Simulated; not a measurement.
Consider MgTe in the zinc blende structure (space group F-43m, No. 216; a = 6.368 Å). Axes: x, y, z lie along the cube axes.

Structures relaxed with LDA (PAW, scalar-relativistic without spin-orbit coupling).

Base:

Simulated powder pattern, Cu Kα1, λ = 1.54056 Å (kinematic, ideal powder, no thermal factors, no anomalous dispersion; the 8 strongest lines at most, above 2 %, up to 2θ = 90°):

| 2θ (°) | I/Imax (%) | hkl |
|---|---|---|
| 24.19 | 100 | (111) |
| 28.00 | 31 | (200) |
| 40.01 | 55 | (220) |
| 47.30 | 48 | (311) |
| 63.64 | 20 | (331) |
| 65.50 | 11 | (420) |
| 72.68 | 18 | (422) |
| 77.88 | 15 | (511) |

Modification: the cell is stretched by 2.50 % along z with no lateral relaxation, atoms relaxed at fixed cell.

After the change:

Simulated powder pattern, Cu Kα1, λ = 1.54056 Å (kinematic, ideal powder, no thermal factors, no anomalous dispersion; the 8 strongest lines at most, above 2 %, up to 2θ = 90°):

| 2θ (°) | d (Å) | I/Imax (%) | hkl |
|---|---|---|---|
| 23.99 | 3.707 | 100 | (111) |
| 28.00 | 3.184 | 20 | (200) |
| 39.51 | 2.279 | 37 | (220) |
| 40.01 | 2.251 | 18 | (202) |
| 46.31 | 1.959 | 17 | (131) |
| 47.19 | 1.924 | 32 | (311) |
| 62.83 | 1.478 | 13 | (331) |
| 72.34 | 1.305 | 12 | (422) |

The indices refer to the base's conventional cell; one index is shown for lines that coincide. The space group is now I-4m2 (No. 119).

The cells carry an imposed strain or load. No phonon test of stability was made.
